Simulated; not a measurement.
Take AlN in the zinc blende structure (space group F-43m, No. 216; a = 4.4032 Å) as the base. Axes: x, y, z lie along the cube axes.

The values are results of an electronic-structure code, PBE, PAW, cutoff 420 eV, without spin-orbit coupling, not measurements.

For the base:

- Valley order: X along ⟨100⟩ 3.31 eV; Γ 3.98 eV
- Valence-band top at Γ: 0.00, 0.00, 0.00 eV

The change: biaxial strain −2.50 %, plane normal [111], relaxed out of plane (Cartesian); in-plane vectors clamped, the third vector and the atoms free.

Predict the new ratio −ε⊥/ε∥, valley order and valence-band top at Γ.

The ratio −ε⊥/ε∥ amounts to 0.35; the valley order (the lowest conduction-band minima on the path, energy above the VBM, named in the base's zone) changes from X along ⟨100⟩ 3.31 eV; Γ 3.98 eV to X along [100] 3.21 eV; Γ 4.20 eV; the valence-band top at Γ (three highest levels, from the VBM) goes from 0.00, 0.00, 0.00 eV to 0.00, 0.00, -0.32 eV.

The levels and masses belong to the bands next to the band gap. Stability against distortions was not tested. This is not the structure that AlN has at room temperature and ambient pressure.
